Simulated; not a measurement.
System: CdTiO₃ (R-3, No. 148). Method: PBEsol (PAW).

Numerical settings: plane-wave cutoff 500 eV, 10×10×10 k mesh, gaussian smearing 0.02 eV, no spin polarisation, scalar-relativistic PAW data made under PBE.

Computed at the level's own relaxed cell.

**Question.** Predict the equilibrium volume per atom, lattice constant a, lattice parameter c and band gap.

**Answer.** 
equilibrium volume per atom: 11.69 Å³/atom
lattice constant a: 5.231 Å
lattice parameter c: 14.803 Å
band gap: 3.03 eV (on the SCF k mesh)

Note: the relaxation could not lower the start's symmetry, so the cell can be a saddle point above a distorted one.

Spin–orbit coupling is not included.

The computed numbers hold no vibrational or temperature effects.

Cost on a shared machine: around 9 core-minutes (rough).

The program is a first-principles code.
